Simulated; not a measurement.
Abridged output:

```
Relaxation: its limit of steps is 50 (relax.max_steps)
Pseudopotential: Zr, paw, valence charge 12
Pseudopotential: Ir, paw, valence charge 17
Crystal: 4 atoms, lattice volume = 58.089 Å³
Basis set: ecut = 420 eV, 1125 PW (Γ), exchange–correlation on 54×54×54 points (8 copies of the dense FFT grid, shifted against one another)
Bands: 38, of which v1, the nominal top of the filled ones, is band 32 counted from 1 (31 counted from 0)
Symmetry: 16 space group operations
k-points: 288 of 3375
Functional: x = pbesol(κ = 0.804, μ = 0.12345679012345678), c = pbesol(β = 0.046)
SCF iter   1: F=—  HF=-39528.546888 eV  |F-HF|=—  |Δ(HF+E_count)|=         —  Δρ=6.42e-3  dr2=2.27e-2  ethr=1.77e-3  ⟨swp⟩=5.1  Hψ=35691  notcnv=0
SCF iter   2: F=—  HF=-39528.545504 eV  |F-HF|=—  |Δ(HF+E_count)|=   1.38e-3  Δρ=3.41e-3  dr2=7.15e-3  ethr=3.61e-5  ⟨swp⟩=1.9  Hψ=14960  notcnv=0
SCF 1 converged in 8 iterations: F = -39528.544262 eV  dr2 = 1.48e-11
relax step   1: F+E_penalty+E_count = -39528.54426204 eV  Δ(F+E_penalty+E_count) = +0.000e0 eV  max|allowed force component| = 7.810e-29 eV/Å  Δτ_max = 0.0000 Å  (8 SCF iters, accepted)
SCF converged after 8 iterations
Free energy (F): -39528.544262 eV
Internal energy: -39528.461956 eV  (E = F + TS)
E sigma→0 (E₀):  -39528.503109 eV
Entropy (-TS):   -0.082306 eV (-20.577 meV/atom)
Fermi energy:    23.962682 eV
--- Forces (eV/Å), atoms counted from 1 ---
  atom   1  Zr     0.00000000     0.00000000     0.00000000
  atom   2  Ir     0.00000000     0.00000000     0.00000000
  atom   3  Ir     0.00000000     0.00000000     0.00000000
  atom   4  Ir     0.00000000     0.00000000     0.00000000
--- Stress (GPa, compression-positive) ---
       23.794558      -0.000000       0.000000
       -0.000000      11.847651       0.000000
        0.000000       0.000000      11.847651
  P = ⅓ Tr σ = 15.8300 GPa (158.300 kbar)
--- Relaxed structure (1 steps of the walk, 1 accepted, 0 SCFs on fresh bases) ---
  atoms:
    - { symbol: Zr, position: [0.0, 0.0, 0.0] }
    - { symbol: Ir, position: [0.49999999999999994, 0.4999999999999999, 0.0] }
    - { symbol: Ir, position: [0.0, 0.4999999999999999, 0.4999999999999999] }
    - { symbol: Ir, position: [0.49999999999999994, 0.0, 0.4999999999999999] }
```

### Question
What was computed, and what are the main results?

### Answer
ZrIr3, 4 atoms in the cell, with Kohn–Sham DFT with the PBEsol functional, run with PAW and 420 eV plane waves, no SOC. The last SCF converged to F = -39528.544262 eV, or -9882.1361 eV per atom, at a pressure of 15.83 GPa. The total energy compares only with runs of the same code, potentials and settings.

The cells carry an imposed strain or load. Stability against distortions was not tested. All final runs are without spin polarisation. The cell was made from ZrIr₃ in the Cu3Au type structure (space group Pm-3m, No. 221) by this change: uniaxial strain ε_xx = −4.58 %.

Keys are those of the program.
